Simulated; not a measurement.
Starting structure for a constructed model of the (111) surface of fcc Au, a layer of Zr in place of the third plane (bottom of the slab: a bare face, its two planes held).

```yaml
crystal:
  lattice:
    - [2.93959, 0.00000, 0.00000]
    - [-1.46980, 2.54576, 0.00000]
    - [0.00000, 0.00000, 28.50000]
  atoms:
    - { symbol: Au, position: [0.33333, 0.66667, 0.28125] }
    - { symbol: Au, position: [0.66667, 0.33333, 0.36546] }
    - { symbol: Au, position: [0.00000, 0.00000, 0.44968] }
    - { symbol: Zr, position: [0.33333, 0.66667, 0.54211] }
    - { symbol: Au, position: [0.66667, 0.33333, 0.63454] }
    - { symbol: Au, position: [0.00000, 0.00000, 0.71875] }
```

The numbers are results of PBE (plane waves to 420 eV, PAW), not measurements.

Set-up: 6 atoms, 12.5 Å thick at the start; mesh 15x15x1; 0.1 eV smearing; dipole correction on; 2 atoms held, the rest relaxed; start symmetry kept, larger cells not searched; no spin, no spin-orbit, no U. Held atoms (counted from 1): 1, 2.

Q: Which atoms move most when this structure relaxes, how far, and what energy is gained?

A: the energy falls by 0.15 eV. In PBE it is, or lies within 0.01 eV a 1x1 cell of, the lowest of the 2 structures of its composition computed so far; larger cells were not tried. Moves over a fifth of the largest (Å, atoms counted from 1):

```tsv
atom	Δx	Δy	Δz
Au5	0.00	0.00	-0.31
Au6	0.00	0.00	-0.23
Zr4	0.00	0.00	-0.12
Au3	0.00	0.00	0.07
```

Path of the relaxation:

| step | E − E_final (eV) | largest force component (eV/Å) |
|---|---|---|
| 1 | 0.152 | 0.883 |
| 2 | 0.022 | 0.173 |
| 3 | 0.000 | 0.028 |
| 4 | 0.000 | 0.002 |
